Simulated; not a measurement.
Brucite Mg(OH)2 (model structure) was calculated with PBEsol (plane waves, PAW).

Rigid layers of the crystal as relaxed at this level are moved apart or together:

| run | k mesh | layer repeat (Å) | energy against free layers (meV/Å²) | gap on the mesh (eV) |
|---|---|---|---|---|
| 1 | 12×12×8 | 4.47 | -21.19 | 4.525 |
| 2 | 12×12×8 | 4.62 | -21.83 | 4.318 |
| 3 | 12×12×8 | 4.77 | -20.40 | 4.110 |
| 4 | 12×12×8 | 4.97 | -17.03 | 3.844 |
| 5 | 12×12×6 | 5.27 | -11.51 | 3.501 |
| 6 | 12×12×6 | 5.77 | -4.84 | 3.114 |
| 7 | 12×12×6 | 6.77 | -0.22 | 2.861 |
| 8 | 12×12×4 | 8.77 | 0.62 | 2.920 |

The lowest energy of these points lies at a layer repeat of 4.62 Å. The small positive energy at 8.77 Å is no sign of repulsion between the layers: they are held in the shape they have in the crystal, which leaves forces of about 0.45 eV/Å on the H atoms there.

A model structure was made by putting elements into a prototype or built by hand; here it ended with the formula and space group of a phase in our tables.
